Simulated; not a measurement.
# VI3: pressure series

Start from VI$_{3}$ (space group P6_3/mmc, No. 194; ferromagnetic; a cell from a computed database, its experimental status unchecked; made of chains).

Space group P6₃/mmc (No. 194); a = 10.2095 Å, b = 10.2095 Å, c = 3.6010 Å, α = 90.00°, β = 90.00°, γ = 120.00°

| atom | site | symmetry | x | y | z |
|---|---|---|---|---|---|
| V | 2d | -6m2 | 0.6667 | 0.3333 | 0.2500 |
| I | 6h | mm2 | 0.2165 | 0.4330 | 0.2500 |

Cell and atoms are relaxed at each pressure.

All numbers come from an electronic-structure code, PBEsol, PAW, cutoff 420 eV, spin-orbit coupling left out.

| variant | largest site moment | density | c/a ratio |
|---|---|---|---|
| base | 1.94 μB | 4.41 g/cm³ | 0.353 |
| pressure 0.3 GPa | 1.94 μB | 4.64 g/cm³ | 0.361 |
| pressure 0.7 GPa | 1.93 μB | 4.85 g/cm³ | 0.367 |
| pressure 1.5 GPa | 1.92 μB | 5.14 g/cm³ | 0.376 |
| pressure 3 GPa | 1.91 μB | 5.50 g/cm³ | 0.385 |

The magnetic state is the one reached from the starting moments; the real material's order can differ, and small cells can't hold many antiferromagnetic ones. Load acts through the strain it causes; cell and atoms are relaxed under it. Whether these cells are dynamically stable was not tested. No dispersion term is included in the PBEsol runs.
